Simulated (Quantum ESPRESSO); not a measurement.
Quantum ESPRESSO 7.5, DFT, PBE, plane waves, PseudoDojo 0.5 standard norm-conserving PBE (local tails restored to the Coulomb form): MoS2 sheet, 1x1, atoms displaced, 3 atoms. Basis and mesh were picked for this test and aren't claimed converged.

- cell: 3.16, 3.16, 33.13 Å; 90, 90, 120°
- distance to the nearest atom: 2.36 to 2.43 Å
- task: scf
- k mesh: 5×5×1
- ecutwfc: 80 Ry
- ecutrho: 320 Ry
- occupations: fixed
- conv_thr: 3e-09 Ry
- tprnfor: true
- tstress: false
- k-point pools (-nk): 8
- diagonalization: david (default)
- k-points computed: 13
- bands: 13
- electrons: 26
- G-vectors of the density: 186381
- FFT grid: 36×36×360

Settings of this run: mixing_mode = TF, mixing_beta = 1, mixing_ndim = 8; 8 ranks.

```
SCF iteration  band solver's avg # of iterations (first pass)  estimated scf accuracy (Ry)
-------------  ----------------------------------------------  ---------------------------
1                                                         2.0                   0.45575562
2                                                         5.5                   1.37457162
3                                                         3.2                   0.10367812
4                                                         4.7                   0.00404941
5                                                         4.1                   0.00155531
6                                                         6.0                   0.00506885
7                                                         1.0                   0.00430723
8                                                         3.0                   0.00114125
9                                                         4.4                   0.00063030
10                                                        1.1                   0.00036201
11                                                        4.4                   0.00027639
12                                                        1.0                   0.00031647
13                                                        2.2                   0.00011063
14                                                        6.2                   0.00078501
…                                                           …                            …
24                                                        4.7                   0.00005314
25                                                        1.9                   0.00003251
26                                                        5.5                   0.00001716
27                                                        4.1                   0.00000115
28                                                        4.6                   0.00000658
29                                                        5.2                   0.00000034
30                                                        7.8                   0.00001704
31                                                        6.8                   0.00000096
…                                                           …                            …
40                                                        6.1                   0.00000007
41                                                        5.5                      6.8E-09
42                                                        7.9                   0.00000035
43                                                        6.0                   0.00000005
44                                                        5.3                      4.4E-09
45                                                        4.2                   0.00000002
46                                                        2.4                   0.00000001
47                                                        6.2                      2.7E-09
```

It converged after 47 SCF iterations.

Q: The cycle is slow. Which setting should be changed?

A: This is not unique; one that fits is mixing_mode = plain (18 SCF iterations), all else kept. The other changes of this size gave: mixing_beta = 0.7 (52); mixing_beta = 0.4 (74); mixing_beta = 0.2 (96); mixing_beta = 0.1 (not converged). The first change moves the result by: energy equal as printed, forces (largest component) 0.19 meV/Å. Counts are of single runs.
